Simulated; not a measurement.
Surface: Si(100) 2x1 dimer surface, one row of 4 dimers, 5 layers, bottom layer H-capped and fixed, every top atom capped by H; cell 7.7 x 15.3 Å; two neighbouring H replaced by SH; about 5 Å thick over the host's atoms, 24 atoms held; the lower dihydride is canted and the layers over it are shifted sideways by a few tenths of an Å, alike in all states. These are PBE-D3(BJ) (plane waves to 420 eV, PAW) values and carry that method's errors. Sampling: 2x1x1 k points. The slab states were run without spin polarisation. Slab thickness, cell and mesh are as stated and are not converged limits. No zero-point or entropy terms are included. Each state was relaxed from one prepared geometry.

End state of this step: H2S attacks the fragment of GeH4 (twice exchanged) and H2 forms. Atoms near the product:

| atom | x (Å) | y (Å) | z (Å) |
|---|---|---|---|
| H(60) | 8.795 | 12.117 | 9.014 |
| H(61) | 12.291 | 12.120 | 9.009 |
| S(62) | 12.456 | 8.249 | 9.656 |
| S(64) | 8.631 | 8.261 | 9.659 |
| Ge(a0) | 14.376 | 9.420 | 9.526 |
| H(a2) | 10.533 | 11.249 | 11.324 |
| H(a4) | 14.369 | 10.184 | 8.172 |
| S(c0) | 14.450 | 10.722 | 11.336 |
| H(c1) | 10.599 | 10.564 | 11.017 |
| H(c2) | 13.105 | 10.883 | 11.342 |

Q: What energy does it take to move H2 into the gas, one a cell, with the surface relaxed behind it, and what are its closest contacts before it leaves?

A: 0.10 eV. Its closest contacts to the rest of the cell: H(c1)...H(c2) 2.55 Å, H(a2)...H(c2) 2.60 Å, H(a2)...H(60) 3.02 Å.
